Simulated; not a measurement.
**HfO2: alloy series**

Take HfO2 in the fluorite structure (space group Fm-3m, No. 225; a = 5.098 Å) as the base.

The other end (x = 1) is ZrO$_{2}$ in the fluorite structure (space group Fm-3m, No. 225): 11.16 Å³/atom, gap 3.32 eV (both PBE); this end may not be an ambient phase.

Zr replaces a fraction x of Hf; each row is one arrangement (x, atoms in the cell, starting space group or random), fully relaxed.

Levels (PAW): PBE (420 eV, scalar-relativistic without spin-orbit coupling); r2SCAN (500 eV, no spin-orbit coupling).

The base cell above is that of PBE; each level relaxes its own structures.

```
case                            band gap, PBE  band gap, r2SCAN
------------------------------  -------------  ----------------
x(Zr) = 0.25, 12 atoms, I4/mmm        3.45 eV           4.01 eV
x(Zr) = 0.667, 9 atoms, Immm          3.39 eV           3.95 eV
x(Zr) = 0.75, 12 atoms, Pm-3m         3.32 eV           3.88 eV
```

PBE lies below r2SCAN in every row, by about 0.56 eV. They put the cases in the same order.

Each cell is one ordered arrangement of few atoms, which overstates ordering effects compared with a random alloy. With Hf present, leaving out spin-orbit coupling can change the band edges. Stability against distortions was not tested. This is not the structure that HfO2 has at room temperature and ambient pressure. This is not the structure that ZrO2 has at room temperature and ambient pressure.
